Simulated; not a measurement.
## Response to strain in TiAl

Base system: TiAl (space group P4/mmm, No. 123; a = 2.824 Å, c = 4.075 Å; relaxed with 0.1 eV smearing). Axes: x, y, z lie along a, b, c of the conventional cell.

Strains are applied to the cell and any free atomic positions relax; under biaxial strain the out-of-plane vector relaxes too.

Levels (PAW, earlier PAW set): PBE (420 eV, no SOC); r2SCAN (500 eV, no spin-orbit coupling).

The base cell above is that of PBE; each level relaxes its own structures.

Notes on the quantities. pressure: mean of the normal stresses, compression positive.

| case | pressure, PBE | pressure, r2SCAN |
|---|---|---|
| biaxial strain +3.36 %, plane normal [001], relaxed out of plane | -3.0 GPa | ___ |
| isotropic strain −1.89 % | 7.2 GPa | ___ |
| isotropic strain −0.36 % | 1.2 GPa | 1.3 GPa |
| uniaxial strain ε_yy = +0.75 % | -0.8 GPa | -0.9 GPa |
| tensor shear ε_yz = +2.52 % | 0.4 GPa | 0.4 GPa |

Task: Complete the table.

Result: 
- biaxial strain +3.36 %, plane normal [001], relaxed out of plane, pressure, r2SCAN: -3.4 GPa
- isotropic strain −1.89 %, pressure, r2SCAN: 7.7 GPa

The two levels differ by at most about 0.5 GPa. They put the cases in the same order.

Stability against distortions was not tested. All final runs are without spin polarisation.
